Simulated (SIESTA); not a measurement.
SIESTA is run on MgTiMn₃O₈ (P1, 13 atoms in the cell), and the run fails. The aim is a self-consistent single point with DFT, GGA PBEsol+U, numerical atomic orbitals TZP, PseudoDojo PBEsol standard norm-conserving potentials (rewritten from UPF to PSML).

Cell that was meant: a = 5.8887 Å, b = 5.9363 Å, c = 5.9564 Å, α = 118.32°, β = 117.97°, γ = 90.86°.

Part of the input:

```
XC.authors                   PBEsol
PAO.BasisSize                TZP
PAO.EnergyShift              0.01 Ry
MeshCutoff                   350 eV
%block kgrid.MonkhorstPack
    4   0   0  0.0
    0   4   0  0.0
```

Output, abridged:

```
        iscf     Eharris(eV)        E_KS(eV)     FreeEng(eV)     dDmax    Ef(eV) dHmax(eV)
   scf:    1   -16134.034636   -15922.222314   -15922.222609  5.476709 -7.386759 25.004242
     spin moment: {S} , |S| = {        0.0        0.0    2.98529 }     2.98529
   scf:    2   -15932.191148   -15938.291723   -15938.292109  0.373704 -7.208682 22.448175
     spin moment: {S} , |S| = {        0.0        0.0    2.75366 }     2.75366
   scf:    3   -15945.512973   -15944.302635   -15944.303050  0.230050 -7.076766 17.174920
   [... lines left out ...]
     spin moment: {S} , |S| = {        0.0        0.0    4.79697 }     4.79697
   scf:  148   -15952.857676   -15952.840487   -15952.840746  0.029218 -6.121796  0.939842
     spin moment: {S} , |S| = {        0.0        0.0    4.79754 }     4.79754
   scf:  149   -15952.835090   -15952.833896   -15952.834420  0.031335 -6.097421  0.796151
     spin moment: {S} , |S| = {        0.0        0.0    4.70855 }     4.70855
   scf:  150   -15952.842420   -15952.819318   -15952.819646  0.082908 -6.060395  0.354974
     spin moment: {S} , |S| = {        0.0        0.0    4.29017 }     4.29017
SCF_NOT_CONV: SCF did not converge in maximum number of steps (required).
SCF_NOT_CONV: SCF did not converge in maximum number of steps (required).
Geom step, scf iteration, dDmax, dHmax:    0   150      0.082908     0.026090
Geom step, scf iteration, dDmax, dHmax:    0   150      0.082908     0.026090

ABNORMAL_TERMINATION
ABNORMAL_TERMINATION
Stopping Program from Node:    0
Stopping Program from Node:    0
```

### Question
Diagnose the run.

### Answer
The fault is an energy in the wrong unit. MeshCutoff is given as 350 eV where 350 Ry was meant. As 1 Ry is 13.6 eV, the real-space mesh is far too coarse (16 × 16 × 16 points, a cutoff of about 29 Ry). To fix it, write the cutoff in Ry. The run ended unconverged after 150 iterations.

An input that runs soundly differs in these lines (not the only fix; some lines may just follow from the change or write a value another way):
```diff
-MeshCutoff                   350 eV
+MeshCutoff                   350 Ry
```

With that input, the run converged in 29 iterations: free energy E − TS -15693.4892 eV; top of the valence band (on the code's own zero) -5.26 eV; gap on the k-point mesh 0.21 eV; pressure -9.31 GPa; largest force (vector length) 0.509 eV/Å (DFT, GGA PBEsol+U, numerical atomic orbitals TZP, PseudoDojo PBEsol standard norm-conserving potentials (rewritten from UPF to PSML)).

On the sound input: the starting cell comes from a database of computed structures (which also holds hypothetical and non-ambient phases and stackings), without a prior relaxation at this level. The magnetic order is ferromagnetic (all Mn moments parallel, 11 μB per cell), as reached from the typed start; others were not searched systematically. With U or open f shells several self-consistent states can exist. Values carry the incompleteness of an atom-centred basis. With a pressure of about -9 GPa the cell is away from its equilibrium volume at this level.
